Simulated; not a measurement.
**Lattice parameter a of L1₀ (CuAu-type) FePd at several levels of theory**

No measured value is used here. a is that of the two-atom primitive tetragonal cell, shorter by a factor of √2 than that of the four-atom face-centred cell.

### Question
Put these levels in order of the lattice parameter a that they give for L1₀ (CuAu-type) FePd, smallest first: PBE, PBE-D4, PBEsol-D3(BJ), r²SCAN0.

### Answer
PBEsol-D3(BJ) (2.640 Å), PBE-D4 (2.687 Å), PBE (2.711 Å), r²SCAN0 (2.750 Å)

Spin-polarised runs: PBE-D4 (parallel moments), PBEsol-D3(BJ) (parallel moments), r²SCAN0 (parallel moments), PBE (parallel moments). K meshes differ between the levels. The program's density-functional and Hartree–Fock values are scalar-relativistic unless marked +SOC, with PAW data made under PBE.
